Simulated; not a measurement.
Levels about the gap of amorphous Si64Ge32 (96 atoms in a cell of 2094 Å³, 3.27 g/cm³; zone centre alone, so wide bands show as single levels with stretches between that a denser mesh fills), at the geometry that PBE relaxed, where it gives -0.1 GPa on a denser mesh. The participation number counts the atoms over which a state spreads; weights are charges in smoothed Voronoi cells. The levels come from a single point, so bond lengths are those of that geometry. Method of the levels: PBE, scalar-relativistic without spin-orbit coupling. Sampling: the zone centre alone; Fermi-Dirac width 0.05 eV; no spin polarisation. The spacing between the highest filled and lowest empty level is a value of this cell at the zone centre alone.

A CHGNet melt-quench gave the starting glass, which DFT then relaxed. The hot cell started wider than the set density and was brought back towards it in steps. It is the lowest in DFT energy of 4 quenches. It is a model cell: composition and starting density were chosen by hand, and all elements were melted together. No dispersion term was used. Its density started from a set value of 3.27 and ended at 3.27 g/cm³. The quench (nominally 52 K/ps over its main leg) was far faster than any real one, so the model tends to hold more defects than a real film. A cell of this size samples the disorder only roughly. The volume was held where the preparation left it and the shape relaxed, at a PBE pressure of -0.1 GPa (tension).

```json
[
 {"E - E(highest filled), eV": "-0.50", "filling": "filled", "participation number": "62.1", "largest on": "Ge, 4 neighbours", "weight Si": "0.68", "weight Ge": "0.32"},
 {"E - E(highest filled), eV": "-0.43", "filling": "filled", "participation number": "55.6", "largest on": "Ge, 3 neighbours", "weight Si": "0.66", "weight Ge": "0.34"},
 {"E - E(highest filled), eV": "-0.34", "filling": "filled", "participation number": "50.2", "largest on": "Si, 4 neighbours", "weight Si": "0.64", "weight Ge": "0.36"},
 {"E - E(highest filled), eV": "-0.30", "filling": "filled", "participation number": "61.8", "largest on": "Si, 4 neighbours", "weight Si": "0.68", "weight Ge": "0.32"},
 {"E - E(highest filled), eV": "-0.23", "filling": "filled", "participation number": "54.3", "largest on": "Ge, 4 neighbours", "weight Si": "0.64", "weight Ge": "0.36"},
 {"E - E(highest filled), eV": "-0.08", "filling": "filled", "participation number": "30.8", "largest on": "Ge, 3 neighbours", "weight Si": "0.56", "weight Ge": "0.44"},
 {"E - E(highest filled), eV": "0.00", "filling": "filled", "participation number": "55.2", "largest on": "Ge, 3 neighbours", "weight Si": "0.59", "weight Ge": "0.41"},
 {"E - E(highest filled), eV": "0.36", "filling": "empty", "participation number": "41.2", "largest on": "Si, 4 neighbours", "weight Si": "0.65", "weight Ge": "0.35"},
 {"E - E(highest filled), eV": "0.49", "filling": "empty", "participation number": "53.7", "largest on": "Ge, 4 neighbours", "weight Si": "0.57", "weight Ge": "0.43"},
 {"E - E(highest filled), eV": "0.60", "filling": "empty", "participation number": "67.4", "largest on": "Si, 4 neighbours", "weight Si": "0.60", "weight Ge": "0.40"},
 {"E - E(highest filled), eV": "0.66", "filling": "empty", "participation number": "45.3", "largest on": "Ge, 4 neighbours", "weight Si": "0.65", "weight Ge": "0.35"},
 {"E - E(highest filled), eV": "0.77", "filling": "empty", "participation number": "54.9", "largest on": "Ge, 4 neighbours", "weight Si": "0.61", "weight Ge": "0.39"},
 {"E - E(highest filled), eV": "0.82", "filling": "empty", "participation number": "64.2", "largest on": "Ge, 4 neighbours", "weight Si": "0.63", "weight Ge": "0.37"},
 {"E - E(highest filled), eV": "0.88", "filling": "empty", "participation number": "62.7", "largest on": "Ge, 4 neighbours", "weight Si": "0.64", "weight Ge": "0.36"}
]
```

Most localised among these is the filled level at -0.08 eV, though it still spreads over many atoms (participation number 30.8). It is largest on a Ge atom, which has 3 neighbours (Si 2.46 Å, Si 2.46 Å, Ge 2.53 Å).
